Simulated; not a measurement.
Start of a relaxation of WTe2 on PtS2 (PtS2 octahedral (1T); WTe2 trigonal-prismatic (1H), a metastable form; layers strained to one cell):

```yaml
crystal:
  lattice:
    - [3.54132, 0.00000, 0.00000]
    - [-1.77066, 3.06688, 0.00000]
    - [0.00000, 0.00000, 27.18000]
  atoms:
    - { symbol: S, position: [0.66667, 0.33333, 0.33113] }
    - { symbol: Pt, position: [0.00000, 0.00000, 0.37638] }
    - { symbol: S, position: [0.33333, 0.66667, 0.42163] }
    - { symbol: Te, position: [0.66667, 0.33333, 0.53569] }
    - { symbol: W, position: [0.00000, 0.00000, 0.60228] }
    - { symbol: Te, position: [0.66667, 0.33333, 0.66887] }
```

Calculation: PBE+D3(BJ) (plane waves to 420 eV, PAW). No spin–orbit coupling. Its k-point mesh 9×9×1, Fermi–Dirac width 0.01 eV. A dipole correction is on.

Held fixed: the whole cell; free forces relaxed under 0.012 eV/Å.

Problem. What does it relax into, and how much energy is released?

Solution. The energy falls by 0.011 eV, and the end has space group P3m1, which the start had and the run cannot lower; the largest move of an atom within the cell is 0.121 Å (Pt2).

```yaml
crystal:
  lattice:
    - [3.54132, 0.00000, 0.00000]
    - [-1.77066, 3.06688, 0.00000]
    - [0.00000, 0.00000, 27.18000]
  atoms:
    - { symbol: S, position: [0.66667, 0.33333, 0.33482] }
    - { symbol: Pt, position: [0.00000, 0.00000, 0.38082] }
    - { symbol: S, position: [0.33333, 0.66667, 0.42599] }
    - { symbol: Te, position: [0.66667, 0.33333, 0.53164] }
    - { symbol: W, position: [0.00000, 0.00000, 0.59803] }
    - { symbol: Te, position: [0.66667, 0.33333, 0.66469] }
```
